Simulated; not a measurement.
OH on the 1x1 (100) surface of rock-salt TiC (cut with top plane C + Ti), one in a 1x1 cell, energies for each (9.4 Å²). Energies are against H2O(g) − ½ H2(g), without zero-point or thermal terms; each row is named by its start.

Host crystal: rock-salt TiC, a metal or without a clear band gap (PBE).

The numbers are results of PBE (plane waves to 420 eV, PAW), not measurements.

Model: 8-atom slab plus OH, 6.6 Å thick at the start under the adsorbate (thin: gaps and levels are the slab's own), 10x10x1 mesh, Fermi-Dirac 0.1 eV, dipole correction, 4 atoms held, the rest relaxed; each run with such symmetry as its start has; spin-polarised from the two top sites only (– marks runs without spin), no spin-orbit, no U, no dispersion correction.

A negative adsorption energy means that the adsorbate is more stable on the surface than in its reference. Starts that drift may end in the same place. Heights count from the host atoms within 0.3 Å of the top one.

| starting site | E_ads (eV) | height (Å) | nearest host atom (Å) | bonded to | Δ work function (eV) | lateral drift (Å) | moment (μB) |
|---|---|---|---|---|---|---|---|
| top C | (withheld) | 1.54 | C 1.59 | C + 2 Ti | (withheld) | 0.6 | 0.0 |
| top Ti | 0.66 | 1.96 | Ti 1.85 | Ti | 1.45 | 0.1 | 0.0 |
| hollow C-C-Ti-Ti | 0.83 | 1.74 | Ti 2.22 | 2 Ti | (withheld) | 0.1 | – |
| bridge C-Ti (span 2.2 Å) | 0.66 | 1.96 | Ti 1.85 | Ti | 1.45 | 1.0 | – |

Question: Complete the blanks.

Answer: 
- top C, E_ads (eV): 1.15
- top C, Δ work function (eV): -2.34
- hollow C-C-Ti-Ti, Δ work function (eV): 0.78
